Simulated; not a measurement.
The parent structure is Pd in the fcc (Cu type) structure (space group Fm-3m, No. 225; relaxed with 0.1 eV smearing).

```yaml
crystal:
  lattice:
    - [0.00000, 1.97266, 1.97266]
    - [1.97266, 0.00000, 1.97266]
    - [1.97266, 1.97266, 0.00000]
  atoms:
    - { symbol: Pd, position: [0.00000, 0.00000, 0.00000] }
```

Cartesian axes are those of the cell as printed.

Level of theory: PBE, PAW, 420 eV (no spin-orbit coupling), earlier PAW set.

For the base:

```
Item                             Value
-----------------------------  -------
Shortest interatomic distance  2.790 Å
Pressure                       0.0 GPa
Band gap                          zero
```

It is then changed as follows: a pure shear with ε_yz = ε_zy = -0.0094; the atoms relax in the strained cell.

Problem. Predict the new shortest interatomic distance.

Solution. The shortest interatomic distance decreases by 0.026 Å, from 2.790 Å to 2.764 Å.

Problem. Predict the new energy relative to the base.

Solution. The energy grows by 1.2 meV/atom.

Problem. What happens to the pressure?

Solution. The pressure (mean of the normal stresses, compression positive) stays essentially unchanged (0.0 GPa against 0.1 GPa).

Problem. Estimate the effect on the band gap.

Solution. The band gap remains zero.

Stability against distortions was not tested. The final runs are not spin-polarised.
